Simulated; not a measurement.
Consider the energy of one form of C over another. The value is E(A) − E(B), in meV per atom.

A: C (graphite, P6₃/mmc), 4 atoms in the cell, k-point mesh 18×18×6 on the run's own vectors.
```
C
1.0
    2.46488     0.00000     0.00000
   -1.23244     2.13465     0.00000
    0.00000     0.00000     6.72775
C
4
Direct
  0.66667   0.33333   0.75000
  0.00000   0.00000   0.75000
  0.00000   0.00000   0.25000
  0.33333   0.66667   0.25000
```

B: C (diamond, Fd-3m), 2 atoms in the cell, k-point mesh 16×16×16 on the run's own vectors.
```yaml
crystal:
  lattice:
    - [0.00000, 1.77849, 1.77849]
    - [1.77849, 0.00000, 1.77849]
    - [1.77849, 1.77849, 0.00000]
  atoms:
    - { symbol: C, position: [0.25000, 0.25000, 0.25000] }
    - { symbol: C, position: [0.00000, 0.00000, 0.00000] }
```

Computed with an electronic-structure code (plane waves, PAW), its PAW set soft_1, cutoff 420 eV, 500 eV for r2SCAN. The structures are at rest with PBE+D3(BJ); other levels are single points on them. Neutral cells; Fermi-Dirac smearing of at most 0.05 eV in the solids, energies taken to zero width. The lattices are those relaxed with PBE+D3(BJ), so at other levels the solids can be strained, which adds to the spread. A dispersion term (D3(BJ), or D4 for r2SCAN) was computed beside these levels and is taken off wherever the name lacks it. No zero-point or thermal terms.

Question: What is the computed value (r2SCAN+D4)?

Answer: -97 meV/atom for A less B, so C (graphite, P6₃/mmc) (A) lies lower.

Question: What do the other levels give, and how wide is the spread?

Answer: 
```
Method      value (meV/atom)  less r2SCAN+D4
----------  ----------------  --------------
PBE                     -123             -26
PBE+D3(BJ)               -86              11
```

The levels span 37 meV/atom, from PBE (-123) to PBE+D3(BJ) (-86).

The program is a quantum-chemistry and plane-wave code.
